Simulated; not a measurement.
Reference: AlP (F-43m), r2SCAN with spin-orbit coupling, rigid bands (plane waves, PAW); geometry: cell and atoms relaxed with r2SCAN.

```
CELL_PARAMETERS angstrom
      0.00000     2.73933     2.73933
      2.73933     0.00000     2.73933
      2.73933     2.73933     0.00000
ATOMIC_POSITIONS crystal
  Al 0.00000 0.00000 0.00000
  P  0.75000 0.75000 0.75000
```

The band gap is 1.91 eV and the electron conductivity mass is 0.34 mₑ. The hole conductivity mass comes out as 0.69 mₑ. The Seebeck coefficient, n-type 1e19 cm⁻³ is -264 μV/K.

Swap P for Sb, keeping the structure type. How do these values move?

AlSb (F-43m): volume per atom 20.6 to 29.5 Å³; band gap falls (1.91 eV to 1.30 eV); electron conductivity mass stays about the same (0.34 mₑ to 0.35 mₑ); hole conductivity mass falls (0.69 mₑ to 0.39 mₑ); Seebeck coefficient, n-type 1e19 cm⁻³ rises in size (-264 μV/K to -327 μV/K).

Moves up to 5 % count as about the same. Masses are for dilute carriers at 300 K, harmonic means over directions unless an axis is named. Seebeck coefficients are for the stated density at 300 K, with one relaxation time for all states and whether or not that doping can be reached.
